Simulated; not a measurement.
System: L1₀ (CuAu-type) FePd. Method: PBEsol (PAW).

Run with plane-wave cutoff 520 eV, 20×20×16 k mesh (along the axes of the cell as run), Fermi–Dirac smearing 0.05 eV, spin-polarised with parallel moments, scalar-relativistic PAW data made under PBE.

Response to compression and expansion (c/a stays at 1.393):

Shape and atoms are relaxed at each volume.

| V (Å³/atom) | P (GPa) | moment (μB per cell of 2 atoms) |
|---|---|---|
| 12.665 | 8.91 | 3.20 |
| 12.929 | 4.18 | 3.22 |
| 13.192 | -0.01 | 3.25 |
| 13.456 | -3.70 | 3.27 |
| 13.720 | -6.96 | 3.29 |

Note: the bulk modulus comes from volumes at which shape and atoms were relaxed.
